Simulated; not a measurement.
# F on the 1x1 (101) surface of anatase TiO2 (cut with top plane O), one in a 1x1 cell, started at the site 'hollow O-O-O over O at depth 4.4 Å'

Host crystal: anatase TiO2, with a band gap (PBE, scalar-relativistic without spin-orbit coupling).

Level of theory: PBE (plane waves to 420 eV, PAW).

Model: 19-atom slab, 9.4 Å thick at the start under the adsorbate (thin: gaps and levels are the slab's own), 6x4x1 mesh, Fermi-Dirac 0.01 eV, dipole correction, 7 atoms held, the rest relaxed; no symmetry held; spin-polarised, ending with about 1.0 μB a cell; orders that need a larger cell were not tried, no spin-orbit, no U, no dispersion correction. At the end it is bonded to Ti. In PBE this state lies 0.51 eV over the lowest of the starts that converged ('bridge O-O (span 2.8 Å)').

| Property | Value |
|---|---|
| energy of the end state, in which the adsorbate broke or entered a bond of the host, against ½ F2(g) | -0.26 eV |
| gap of the slab on its k-mesh | 0.37 eV |
| highest filled level below the top vacuum level | 9.02 eV |
| change of the step from the bottom to the top vacuum level, against the clean slab | 1.72 eV |
| energy released by relaxation | 1.32 eV |
| height of the binding atom over the mean of the host atoms within 0.3 Å of the top one | 0.990 Å |
| magnetic moment of the cell | 1.00 μB |
| largest move of a host atom | 1.27 Å |
| caution | the host itself rearranges in this cell, so the energy holds part of a reconstruction |
| note | in the relaxation the adsorbate left its starting site by 2.4 Å |
| cost | about 70 core-minutes (a rough figure) |

A negative adsorption energy means that the adsorbate is more stable on the surface than in its reference.
